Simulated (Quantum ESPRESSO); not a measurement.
## A self-consistent single point of Re (P6_3/mmc, 4 atoms in the cell) with Quantum ESPRESSO

Computed with PBE, PseudoDojo standard norm-conserving (PBE) pseudopotentials (plane waves; Quantum ESPRESSO).

Input:

```fortran
&CONTROL
   calculation = 'scf',
   outdir = './work',
   pseudo_dir = './',
   tprnfor = .true.,
   tstress = .true.,
/
&SYSTEM
   ibrav = 0,
   nat = 4,
   ntyp = 1,
   ecutwfc = 75,
   occupations = 'smearing',
   smearing = 'fd',
   degauss = 0.0073499,
/
&ELECTRONS
   conv_thr = 1.0d-10,
   mixing_beta = 0.3,
/
ATOMIC_SPECIES
Re   186.2070  Re.upf
ATOMIC_POSITIONS {crystal}
Re    0.00000000    0.00000000    0.00000000
Re    0.00000000    0.00000000    0.50000000
Re    0.33333333    0.66666667    0.25000000
Re    0.66666667    0.33333333    0.75000000
K_POINTS {automatic}
11 11 3  0 0 0
CELL_PARAMETERS {angstrom}
   2.81895147     0.00000000     0.00000000
  -1.40947574     2.44128359     0.00000000
   0.00000000     0.00000000     9.10868800
```

The program printed (abridged):

```
     Message from routine setup:
     using ibrav=0 with symmetry is DISCOURAGED, use correct ibrav instead
     G-vector sticks info
     --------------------
     sticks:   dense  smooth     PW     G-vecs:    dense   smooth      PW
     Sum         583     583    163                37133    37133    5937

     bravais-lattice index     =            0
     lattice parameter (alat)  =       5.3270  a.u.
     unit-cell volume          =     423.0174 (a.u.)^3
     number of atoms/cell      =            4
     number of atomic types    =            1
     number of electrons       =        60.00
     number of Kohn-Sham states=           36
     kinetic-energy cutoff     =      75.0000  Ry
     charge density cutoff     =     300.0000  Ry
     scf convergence threshold =      1.0E-10
     mixing beta               =       0.3000
     number of iterations used =            8  plain     mixing
     Exchange-correlation= PBE
                           (   1   4   3   4   0   0   0)

     crystal axes: (cart. coord. in units of alat)
               a(1) = (   1.000000   0.000000   0.000000 )
               a(2) = (  -0.500000   0.866025   0.000000 )
               a(3) = (   0.000000   0.000000   3.231233 )

     reciprocal axes: (cart. coord. in units 2 pi/alat)
               b(1) = (  1.000000  0.577350 -0.000000 )
               b(2) = (  0.000000  1.154701  0.000000 )
               b(3) = (  0.000000 -0.000000  0.309479 )

     ./Re.upf
     Pseudo is Norm-conserving + core correction, Zval = 15.0
     Using radial grid of 1378 points,  8 beta functions with:

     atomic species   valence    mass     pseudopotential
     Re               15.00   186.20700     Re( 1.00)

     24 Sym. Ops., with inversion, found (12 have fractional translation)

   Cartesian axes

     site n.     atom                  positions (alat units)
         1        Re     tau(   1) = (   0.0000000   0.0000000   0.0000000  )
         2        Re     tau(   2) = (   0.0000000   0.0000000   1.6156163  )
         3        Re     tau(   3) = (  -0.0000000   0.5773503   0.8078082  )
         4        Re     tau(   4) = (   0.5000000   0.2886751   2.4234245  )

     number of k points=    32  Fermi-Dirac smearing, width (Ry)=  0.0073
                       cart. coord. in units 2pi/alat
        k(    1) = (   0.0000000   0.0000000   0.0000000), wk =   0.0055096
        k(    2) = (   0.0000000   0.0000000   0.1031598), wk =   0.0110193
        k(    3) = (   0.0000000   0.1049728   0.0000000), wk =   0.0330579
   [... 29 lines left out ...]

     Dense  grid:    37133 G-vectors     FFT dimensions: (  30,  30,  96)

     Initial potential from superposition of free atoms

     starting charge      59.9987, renormalised to      60.0000

     Self-consistent Calculation

     iteration #  1     ecut=    75.00 Ry     beta= 0.30
     Davidson diagonalization with overlap
     ethr =  1.00E-02,  avg # of iterations =  2.7

     Threshold (ethr) on eigenvalues was too large:
     Diagonalizing with lowered threshold

     Davidson diagonalization with overlap
     ethr =  1.89E-04,  avg # of iterations =  4.2

     total energy              =    -694.34875667 Ry
     estimated scf accuracy    <       0.15316114 Ry

     iteration #  2     ecut=    75.00 Ry     beta= 0.30
     Davidson diagonalization with overlap
     ethr =  2.55E-04,  avg # of iterations =  1.2

     total energy              =    -694.33393607 Ry
     estimated scf accuracy    <       0.04299676 Ry

     iteration #  3     ecut=    75.00 Ry     beta= 0.30
     Davidson diagonalization with overlap
     ethr =  7.17E-05,  avg # of iterations =  2.6

     total energy              =    -694.34416239 Ry
     estimated scf accuracy    <       0.00356922 Ry

   [... 11 blocks of this kind left out ...]

     iteration # 15     ecut=    75.00 Ry     beta= 0.30
     Davidson diagonalization with overlap
     ethr =  6.61E-13,  avg # of iterations =  4.0

     total energy              =    -694.34443017 Ry
     estimated scf accuracy    <          2.0E-10 Ry

     iteration # 16     ecut=    75.00 Ry     beta= 0.30
     Davidson diagonalization with overlap
     ethr =  3.32E-13,  avg # of iterations =  3.2

     End of self-consistent calculation

          k = 0.0000 0.0000 0.0000 (  4661 PWs)   bands (ev):

   -57.4963 -57.4657 -57.4286 -57.3976 -19.8019 -19.3561 -19.2687 -18.9456
   -18.9456 -18.8755 -18.8755 -18.8742 -18.8742 -18.8032 -18.8032 -18.7941
    12.9885  15.2042  15.2668  16.2732  20.1728  20.2562  20.7866  20.7866
    20.8130  20.8130  21.0484  21.4261  21.4261  21.5297  21.5297  22.9051
    23.1374  23.1374  23.9310  23.9310

          k = 0.0000 0.0000 0.1032 (  4680 PWs)   bands (ev):

   -57.4908 -57.4765 -57.4177 -57.4033 -19.7384 -19.5633 -19.0543 -18.9362
   -18.9362 -18.9103 -18.9103 -18.8649 -18.8391 -18.8391 -18.8129 -18.8129
    13.2956  14.1394  16.0261  16.2568  20.4302  20.7792  20.8535  20.8855
    20.8855  20.9215  20.9215  21.2645  21.2645  21.3425  21.3425  22.0980
    23.4001  23.4001  23.8049  23.8049

   [... 30 blocks of this kind left out ...]

     the Fermi energy is    22.5407 ev

!    total energy              =    -694.34443017 Ry
     estimated scf accuracy    <          1.6E-11 Ry
     smearing contrib. (-TS)   =      -0.00760800 Ry
     internal energy E=F+TS    =    -694.33682216 Ry

     The total energy is F=E-TS. E is the sum of the following terms:
     one-electron contribution =     -86.61438895 Ry
     hartree contribution      =      80.12981915 Ry
     xc contribution           =    -138.18536526 Ry
     ewald contribution        =    -549.66688710 Ry

     convergence has been achieved in  16 iterations

     Forces acting on atoms (cartesian axes, Ry/au):

     atom    1 type  1   force =     0.00000000    0.00000000    0.00000000
   [... zero for the other atoms too ...]

     Total force =     0.000000     Total SCF correction =     0.000000

          total   stress  (Ry/bohr**3)                   (kbar)     P=     -156.28
  -0.00105749  -0.00000000   0.00000000         -155.56       -0.00        0.00
  -0.00000000  -0.00105749   0.00000000           -0.00     -155.56        0.00
   0.00000000   0.00000000  -0.00107218            0.00        0.00     -157.72

   JOB DONE.
```

The run converged in 16 iterations.

The cell is a double-hcp stacking (ABAC) of rhenium, not its ground-state hcp phase, which has the same space group but two atoms in the cell. It comes from a database of computed structures, without a prior relaxation at this level. Its lattice was rescaled by a random factor within 2.5 % of one. Spin polarisation is off. With a pressure of about -16 GPa the cell is away from its equilibrium volume at this level.

Cost on one core of a shared machine: roughly 60 s.
